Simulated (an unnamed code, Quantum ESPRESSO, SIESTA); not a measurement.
**Code comparison for Lu2AlCo3 (R-3m, 6 atoms in the cell)**

Self-consistent single point.

```xyz
6
Lattice="2.5955 1.4985 3.7945 -2.5955 1.4985 3.7945 0.0000 -2.9970 3.7945" Properties=species:S:1:pos:R:3 pbc="T T T"
Lu     0.0000     0.0000     4.2251
Lu     0.0000     0.0000     7.1585
Al     0.0000     0.0000     0.0000
Co     1.2978     0.7493     1.8973
Co    -1.2978     0.7493     1.8973
Co     0.0000    -1.4985     1.8973
```

Shared settings, as the unnamed code writes them: kpoints.mp_grid.grid = 2 2 2; scf.occupations.method = fermi_dirac; scf.occupations.width = 0.0073 Ry. Potentials and cutoffs stand in the table.

```tsv
code	model	pressure (GPa)	largest force (eV/Å)	cutoff
Quantum ESPRESSO	PBEsol, PSlibrary ultrasoft (PBE) pseudopotentials	-1.83	0.125	50 Ry
unnamed code	PBEsol, PAW files made with PBE	-0.72	0.164	default
SIESTA	GGA PBEsol, numerical atomic orbitals DZP, PseudoDojo PBEsol standard norm-conserving potentials (rewritten from UPF to PSML)	-3.50	0.096	grid 300 Ry
```

On the unnamed code's run: spin-orbit coupling is off. Spin polarisation is off in all three runs, so any magnetic moment on cobalt is left out.

The spread over the programs that give each value: pressure within 2.78 GPa; largest force within 0.068 eV/Å.

SIESTA uses small atom-centred bases, whose incompleteness enters pressures, forces and empty levels differently from a plane-wave cutoff. The unnamed code's pressure is given at a fixed set of plane waves, as the other plane-wave codes print theirs; with its correction for the finite basis it is -0.63 GPa. In the pressure, SIESTA (by 2.22) lies more than 1 GPa from the median of the plane-wave programs.

On the base mesh (6 6 6) the same programs gave: the unnamed code pressure -0.63 GPa, largest force 0.135 eV/Å; Quantum ESPRESSO pressure -1.91 GPa, largest force 0.090 eV/Å; SIESTA pressure -2.64 GPa, largest force 0.005 eV/Å. The 2 2 2 mesh of the table is thus too coarse for converged forces, and its spread between programs holds for that mesh only.

The starting cell comes from a database of computed structures (which also holds hypothetical and non-ambient phases and stackings), without a prior relaxation at this level. Its lattice was rescaled by a random factor within 2.5 % of one.

Keys are those of the unnamed code.
